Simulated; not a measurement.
## Worked sum: formation energy of BaLi3Si23 (Pm-3n) from the elements

This concerns the formation energy of BaLi3Si23 (Pm-3n) from the elements. Reaction: Ba (bcc) + 3 Li (bcc) + 23 Si (diamond) → BaLi3Si23 (Pm-3n). A negative value means that the right-hand side lies lower. The value is per atom of the solid.

BaLi3Si23 (Pm-3n), 54 atoms in the cell; this is a structure built by hand that this text hasn't matched to a measured one. It was relaxed within its Pm-3n symmetry, so a distorted structure, with Li off its site's centre for instance, may lie lower. Conventional cell: a = 10.2567 Å, b = 10.2567 Å, c = 10.2567 Å, α = 90.00°, β = 90.00°, γ = 90.00°.

The program with PAW potentials; structures come from PBE relaxations, nuclei static, no net charge. The program runs with its default PAW set. Larger cells are relaxed from a start prepared with the learned potential CHGNet, on a coarser mesh till forces fall under 0.03 eV/Å, which some starts already meet. A dispersion term (D3(BJ), or D4 for r2SCAN) was computed beside these levels and is taken off wherever the name lacks it. The runs are scalar-relativistic, without spin-orbit coupling.

Total energies of the cells in eV, at zero smearing width. They compare only within one column; the weights balance every element.

```json
[
 {"cell": "BaLi3Si23 (Pm-3n)", "atoms": "54", "weight": "+1", "PBE": "-42373.65577"},
 {"cell": "Ba (bcc)", "atoms": "1", "weight": "−2", "PBE": "-5949.53911"},
 {"cell": "Li (bcc)", "atoms": "1", "weight": "−6", "PBE": "-204.68678"},
 {"cell": "Si (diamond)", "atoms": "2", "weight": "−23", "PBE": "-1271.61962"}
]
```

PBE: (-42373.65577) − 2 × (-5949.53911) − 6 × (-204.68678) − 23 × (-1271.61962) = 0.794 eV; dividing by 54 atoms gives 0.01 eV/atom.

What follows from the PBE value: A formula unit of BaLi3Si23 has 27 atoms, so it forms with 0.0147 × 27 = 0.397 eV, or 38.3 kJ/mol at 96.485 kJ/mol per eV.
